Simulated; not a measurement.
Structures of equal composition on the (100) surface of rock-salt TaC: a layer of Ni, one atom over each C; a layer of Ni, one atom over each Ta. The slabs share one bottom face, and each structure is named by its start. These are constructed structures in small cells; real faces may alloy, dewet or reconstruct in larger ones, and not all known structures of the face are among them. Slabs of about 14 Å with all that they carry, Fermi-Dirac smearing of 0.1 eV. Bottom of the slabs: a bare face, its two planes held. Relaxed from the named starts with such symmetry as they have, on meshes of like density; energies extrapolated to zero smearing; no spin-orbit coupling, no U. Spin-polarised runs, if any, are marked in brackets, and their order is one that fits the cell; the others ran without spin.

Host crystal: rock-salt TaC, a metal or without a clear band gap (PBE).

All values below come from PBE (plane waves to 420 eV, PAW).

**Question.** Rank these by energy per 1x1 cell (lowest first), as PBE gives it.

**Answer.** a layer of Ni, one atom over each C (0.000 eV [spin start, no net moment]), a layer of Ni, one atom over each Ta (1.498 eV [spin, 0.2 μB a cell])
